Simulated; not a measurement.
Start from PbS in the rock salt structure (space group Fm-3m, No. 225; a = 5.903 Å). Axes: x, y, z lie along the cube axes.

Computed with DFT with PBEsol, PAW potentials and a 420 eV plane-wave cutoff, spin-orbit coupling left out.

One change was made to it. Results:

The gap character amounts to direct at N; the shortest interatomic distance falls by 0.035 Å (2.951 Å → 2.917 Å); the electron mass (principal values) goes from 0.070, 0.15, 0.15 mₑ to 0.055, 0.15, 0.15 mₑ; the energy increases by 1.7 meV/atom.

Problem. Which of these changes matches the shifts?
(A) isotropic strain +0.90 %
(B) biaxial strain −1.12 %, plane normal [001]
(C) 1 GPa uniaxial tension along x
(D) uniaxial strain ε_yy = −1.17 %

Solution. D, uniaxial strain ε_yy = −1.17 %. For comparison, the gap character in the other runs: isotropic strain +0.90 % gives direct at L; biaxial strain −1.12 %, plane normal [001] gives direct at N; 1 GPa uniaxial tension along x gives direct at N.

Spin-orbit coupling is missing from the scalar runs, and it is large for Pb. Effective masses come from finite differences of ±0.01 Å⁻¹. Relaxations keep the symmetry that start and load share; stability was not tested. Labels are those of the standard path for the cell's own space group.
